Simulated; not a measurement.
Consider SnS$_{2}$ in the CdI2 type structure (space group P-3m1, No. 164; a = 3.669 Å, c = 5.806 Å; layered, stacked along the Cartesian z axis). Axes: x lies along a and z along c of the hexagonal cell.

(Cell as relaxed with PBE-D3(BJ).)

Levels (PAW): PBE-D3(BJ) (420 eV, without spin-orbit coupling); r2SCAN+rVV10 (500 eV, no SOC).

Each level relaxes its own structure.

```csv
base,PBE-D3(BJ),r2SCAN+rVV10
volume per atom,22.57 Å³,23.07 Å³
lattice parameter a,3.669 Å,3.661 Å
band gap,1.27 eV,1.76 eV
```

Modification: the symmetric strain tensor [-0.0117 0.0026 0.0154; 0.0026 0.0031 -0.0030; 0.0154 -0.0030 -0.0029]; the atoms relax in the strained cell.

```json
[
 {"quantity": "pressure (mean of the normal stresses, compression positive)", "PBE-D3(BJ)": "0.60 GPa", "r2SCAN+rVV10": "?"},
 {"quantity": "shortest interatomic distance", "PBE-D3(BJ)": "2.570 Å", "r2SCAN+rVV10": "?"},
 {"quantity": "largest internal atomic displacement", "PBE-D3(BJ)": "0.038 Å", "r2SCAN+rVV10": "?"},
 {"quantity": "energy relative to the base (free energy F)", "PBE-D3(BJ)": "+2.0 meV/atom", "r2SCAN+rVV10": "?"}
]
```

### Question
What does r2SCAN+rVV10 give?

### Answer

- pressure (mean of the normal stresses, compression positive), r2SCAN+rVV10: 0.62 GPa
- shortest interatomic distance, r2SCAN+rVV10: 2.560 Å
- largest internal atomic displacement, r2SCAN+rVV10: 0.040 Å
- energy relative to the base (free energy F), r2SCAN+rVV10: +2.0 meV/atom

PBE-D3(BJ)'s shortest interatomic distance lies 0.0106 Å above r2SCAN+rVV10's (0.4 %); the two agree on the energy relative to the base. Neither level is exact; r2SCAN+rVV10 is the comparison here, not a measurement.

Whether these cells are dynamically stable was not tested.
